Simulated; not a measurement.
What uniaxial strain ε_zz = +0.50 % does to LiCl

The reference is LiCl in the rock salt structure (space group Fm-3m, No. 225; a = 5.1504 Å). Axes: x, y, z lie along the cube axes.

Modification: uniaxial strain ε_zz = +0.50 %, all other strain components held at zero; the atoms relax in the strained cell.

Computed with plane-wave PAW DFT at the PBE level (unnamed code 420 eV), no spin-orbit coupling. Γ-centred 11×11×11 mesh, Fermi–Dirac width 0.05 eV.

```csv
quantity,base,changed,shift
volume per atom,17.08 Å³,17.16 Å³,+0.085 Å³
shortest interatomic distance,4.866 bohr,4.866 bohr,0.000 bohr
energy relative to the base (free energy F),0 meV/atom,+0.1 meV/atom,+0.1 meV/atom
"pressure (mean of the normal stresses, compression positive)",0.0 kbar,-1.5 kbar,-1.55 kbar
band gap,6.26 eV,6.22 eV,-0.034 eV
gap character,direct at Γ,direct at Γ,–
electron mass,0.47 mₑ (at Γ),0.47 mₑ (at Γ),–
hole mass,–,"0.68 mₑ along z, 1.9 mₑ across (at Γ)",–
"valence-band top at Γ (three highest levels, from the VBM)",–,"0.00, -0.01, -0.01 eV",–
"valley order (the lowest conduction-band minima on the path, energy above the VBM, named in the base's zone)",Γ 6.26 eV; L along ⟨111⟩ 6.73 eV,Γ 6.22 eV; L along [1-11] 6.72 eV,–
"stress (xx, yy, zz, yz, xz, xy; compression positive)",–,"(-0.11, -0.11, -0.25, 0.00, 0.00, 0.00) GPa",–
```

Cost of the whole job for the changed cell (relaxation, final SCF and bands): around 8 core-seconds (rough).

Effective masses come from finite differences of ±0.01 Å⁻¹. Stability against distortions was not tested. Labels are those of the standard path for the cell's own space group.
